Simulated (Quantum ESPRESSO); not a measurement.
## Quantum ESPRESSO run on N2 (P4_2/mnm, 4 atoms in the cell): self-consistent single point

Computed with PBEsol, PseudoDojo standard norm-conserving (PBESOL) pseudopotentials (plane waves; Quantum ESPRESSO).

The input file:

```fortran
&control
 calculation = 'scf',
 prefix = 'pwscf',
 outdir = './tmp',
 pseudo_dir = './',
 verbosity = 'high',
 tprnfor = .true.,
 tstress = .true.,
/
&system
 ibrav = 0,
 celldm(1) = 7.837380209,
 nat = 4,
 ntyp = 1,
 ecutwfc = 85,
 occupations = 'fixed',
 nbnd = 16,
/
&electrons
 conv_thr = 1.0d-9,
/
ATOMIC_SPECIES
N     14.0070  N.upf
ATOMIC_POSITIONS crystal
N     0.904280000    0.904280000    0.000000000
N     0.095720000    0.095720000    0.000000000
N     0.595720000    0.404280000    0.500000000
N     0.404280000    0.595720000    0.500000000
K_POINTS automatic
6 6 4  0 0 0
CELL_PARAMETERS alat
   1.000000000     0.000000000     0.000000000
   0.000000000     1.000000000     0.000000000
   0.000000000     0.000000000     1.308969579
```

Output, abridged:

```
     Message from routine setup:
     using ibrav=0 with symmetry is DISCOURAGED, use correct ibrav instead
     G-vector sticks info
     --------------------
     sticks:   dense  smooth     PW     G-vecs:    dense   smooth      PW
     Sum        1653    1653    481                66609    66609   10281

     bravais-lattice index     =            0
     lattice parameter (alat)  =       7.8374  a.u.
     unit-cell volume          =     630.1476 (a.u.)^3
     number of atoms/cell      =            4
     number of atomic types    =            1
     number of electrons       =        20.00
     number of Kohn-Sham states=           16
     kinetic-energy cutoff     =      85.0000  Ry
     charge density cutoff     =     340.0000  Ry
     scf convergence threshold =      1.0E-09
     mixing beta               =       0.7000
     number of iterations used =            8  plain     mixing
     Exchange-correlation= PBESOL
                           (   1   4  10   8   0   0   0)

     crystal axes: (cart. coord. in units of alat)
               a(1) = (   1.000000   0.000000   0.000000 )
               a(2) = (   0.000000   1.000000   0.000000 )
               a(3) = (   0.000000   0.000000   1.308970 )

     reciprocal axes: (cart. coord. in units 2 pi/alat)
               b(1) = (  1.000000  0.000000  0.000000 )
               b(2) = (  0.000000  1.000000  0.000000 )
               b(3) = (  0.000000  0.000000  0.763960 )

     ./N.upf
     Pseudo is Norm-conserving + core correction, Zval =  5.0
     Using radial grid of 1058 points,  4 beta functions with:

     atomic species   valence    mass     pseudopotential
     N                 5.00    14.00700     N ( 1.00)

     16 Sym. Ops., with inversion, found ( 8 have fractional translation)

   Cartesian axes

     site n.     atom                  positions (alat units)
         1        N      tau(   1) = (   0.9042800   0.9042800   0.0000000  )
         2        N      tau(   2) = (   0.0957200   0.0957200   0.0000000  )
         3        N      tau(   3) = (   0.5957200   0.4042800   0.6544848  )
         4        N      tau(   4) = (   0.4042800   0.5957200   0.6544848  )

   Crystallographic axes

     site n.     atom                  positions (cryst. coord.)
         1        N      tau(   1) = (  0.9042800  0.9042800  0.0000000  )
         2        N      tau(   2) = (  0.0957200  0.0957200  0.0000000  )
         3        N      tau(   3) = (  0.5957200  0.4042800  0.5000000  )
         4        N      tau(   4) = (  0.4042800  0.5957200  0.5000000  )

     number of k points=    30
                       cart. coord. in units 2pi/alat
        k(    1) = (   0.0000000   0.0000000   0.0000000), wk =   0.0138889
        k(    2) = (   0.0000000   0.0000000   0.1909899), wk =   0.0277778
        k(    3) = (   0.0000000   0.0000000  -0.3819798), wk =   0.0138889
   [... 27 lines left out ...]

     Dense  grid:    66609 G-vectors     FFT dimensions: (  48,  48,  64)

     Initial potential from superposition of free atoms

     starting charge      20.0000, renormalised to      20.0000

     Self-consistent Calculation

     iteration #  1     ecut=    85.00 Ry     beta= 0.70
     Davidson diagonalization with overlap

---- Real-time Memory Report at c_bands before calling an iterative solver
           130 MiB given to the printing process from OS
           102 MiB allocation reported by mallinfo(arena+hblkhd)
------------------
     ethr =  1.00E-02,  avg # of iterations =  6.0

     total energy              =     -82.63318425 Ry
     estimated scf accuracy    <       0.23420963 Ry

     iteration #  2     ecut=    85.00 Ry     beta= 0.70
     Davidson diagonalization with overlap

---- Real-time Memory Report at c_bands before calling an iterative solver
           150 MiB given to the printing process from OS
           122 MiB allocation reported by mallinfo(arena+hblkhd)
------------------
     ethr =  1.17E-03,  avg # of iterations =  2.3

     total energy              =     -82.66418196 Ry
     estimated scf accuracy    <       0.00867890 Ry

     iteration #  3     ecut=    85.00 Ry     beta= 0.70
     Davidson diagonalization with overlap

---- Real-time Memory Report at c_bands before calling an iterative solver
           152 MiB given to the printing process from OS
           124 MiB allocation reported by mallinfo(arena+hblkhd)
------------------
     ethr =  4.34E-05,  avg # of iterations =  3.9

     total energy              =     -82.66531265 Ry
     estimated scf accuracy    <       0.00032326 Ry

   [... 2 blocks of this kind left out ...]

     iteration #  6     ecut=    85.00 Ry     beta= 0.70
     Davidson diagonalization with overlap

---- Real-time Memory Report at c_bands before calling an iterative solver
           158 MiB given to the printing process from OS
           130 MiB allocation reported by mallinfo(arena+hblkhd)
------------------
     ethr =  5.40E-10,  avg # of iterations =  1.5

     total energy              =     -82.66536236 Ry
     estimated scf accuracy    <          2.7E-09 Ry

     iteration #  7     ecut=    85.00 Ry     beta= 0.70
     Davidson diagonalization with overlap

---- Real-time Memory Report at c_bands before calling an iterative solver
           159 MiB given to the printing process from OS
           132 MiB allocation reported by mallinfo(arena+hblkhd)
------------------
     ethr =  1.34E-11,  avg # of iterations =  2.9

     End of self-consistent calculation

          k = 0.0000 0.0000 0.0000 (  8307 PWs)   bands (ev):

   -23.7054 -23.6487  -9.0748  -9.0748  -7.5151  -6.9886  -6.9886  -6.9003
    -6.5323  -5.8032   1.1272   1.9189   2.2565   2.2565   5.3364   7.6593

     occupation numbers
     1.0000   1.0000   1.0000   1.0000   1.0000   1.0000   1.0000   1.0000
     1.0000   1.0000   0.0000   0.0000   0.0000   0.0000   0.0000   0.0000

          k = 0.0000 0.0000 0.1910 (  8374 PWs)   bands (ev):

   -23.6970 -23.6569  -9.0711  -9.0711  -7.4797  -7.1146  -6.9940  -6.9940
    -6.3002  -5.8542   1.2336   1.7922   2.2515   2.2515   5.5653   7.0447

     occupation numbers
     1.0000   1.0000   1.0000   1.0000   1.0000   1.0000   1.0000   1.0000
     1.0000   1.0000   0.0000   0.0000   0.0000   0.0000   0.0000   0.0000

   [... 28 blocks of this kind left out ...]

     highest occupied, lowest unoccupied level (ev):    -5.6207    1.1272

!    total energy              =     -82.66536236 Ry
     estimated scf accuracy    <          1.2E-10 Ry

     The total energy is the sum of the following terms:
     one-electron contribution =     -59.04718574 Ry
     hartree contribution      =      34.58961908 Ry
     xc contribution           =     -23.25551143 Ry
     ewald contribution        =     -34.95228427 Ry

     convergence has been achieved in   7 iterations

     Forces acting on atoms (cartesian axes, Ry/au):

     atom    1 type  1   force =     0.07445556    0.07445556    0.00000000
     atom    2 type  1   force =    -0.07445556   -0.07445556    0.00000000
     atom    3 type  1   force =    -0.07445556    0.07445556    0.00000000
     atom    4 type  1   force =     0.07445556   -0.07445556    0.00000000

     Total force =     0.210592     Total SCF correction =     0.000030

          total   stress  (Ry/bohr**3)                   (kbar)     P=      -32.43
  -0.00033883   0.00000000   0.00000000          -49.84        0.00        0.00
   0.00000000  -0.00033883   0.00000000            0.00      -49.84        0.00
   0.00000000   0.00000000   0.00001621            0.00        0.00        2.38

   JOB DONE.
```

The run converged in 7 iterations.

The starting cell comes from a database of computed structures (which also holds hypothetical and non-ambient phases and stackings), without a prior relaxation at this level. Its lattice was rescaled by a random factor within 2.5 % of one. Forces in this geometry exceed 1 eV/Å and pull the two atoms of each molecule together: the N–N bonds are stretched. The pressure of about -3 GPa comes mostly from these bonds, which lie in the xy plane, so it doesn't show how far the cell is from its equilibrium volume.

Cost on one core of a shared machine: roughly 30 s.
